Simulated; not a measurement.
MgO under load (space group R-3m), r2SCAN, rigid bands. Condition of this run: uniaxial stress along [111] of 1 GPa (compression positive) (the target of the relaxation). Band gap 5.68 eV, N_c = 5.89e18 cm⁻³ and N_v = 1.75e20 cm⁻³ at 300 K, conductivity masses of 0.375 mₑ (electrons) and 2.21 mₑ (holes). Take k_BT = 0.02585 eV.

### Question
Find the intrinsic carrier density and the intrinsic Fermi level.

### Answer
n_i = √(N_c N_v) exp(−E_g/2k_BT) = 3.21e19 × exp(−109.86) = 6.3e-29 cm⁻³. The level lies (k_BT/2) ln(N_v/N_c) = 44 meV from mid-gap (positive towards the conduction band). Each 0.1 eV added to the gap lowers n_i by a factor of 6.9.

### Question
What thermal injection velocity √(2k_BT/πm) limits a ballistic channel?

### Answer
8.79e6 cm/s for electrons and 3.62e6 cm/s for holes, a ratio of √(m_h/m_e) = 2.43, for dilute carriers.

### Question
A film of it is 5 nm thick. Estimate the confinement energies in an infinite well.

### Answer
ħ²π²/(2m t²) = 0.376 eV·nm²/(m/mₑ × t²) gives 40.1 meV for electrons and 6.81 meV for holes, so the gap would widen to about 5.73 eV. Finite barriers and nonparabolic bands lower this, and with several valleys or bands the heaviest mass along the normal sets the lowest level, not this average.

Rigid bands with the computed gap; masses take one relaxation time for all states. Spin-orbit coupling is left out.
